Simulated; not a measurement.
Planar faults of Re

In-plane lattice held at the perfect crystal's; energies per fault against the perfect crystal. Materials are held in the type named, stable or not.

Method: PBE (plane waves to 420 eV, PAW). Scalar-relativistic, without spin–orbit coupling.

```
fault                  layers in the cell  energy (mJ/m²)  excess height (Å)
---------------------  ------------------  --------------  -----------------
extrinsic fault in 3C                  10            -620              -0.08
E fault in 2H                          11             345              +0.03
I1 fault in 2H                         12              45               0.00
I2 fault in 2H                         14             205              +0.01
intrinsic fault in 3C                   8            -390              -0.05
twin boundary in 3C                    12            -290              -0.04
```
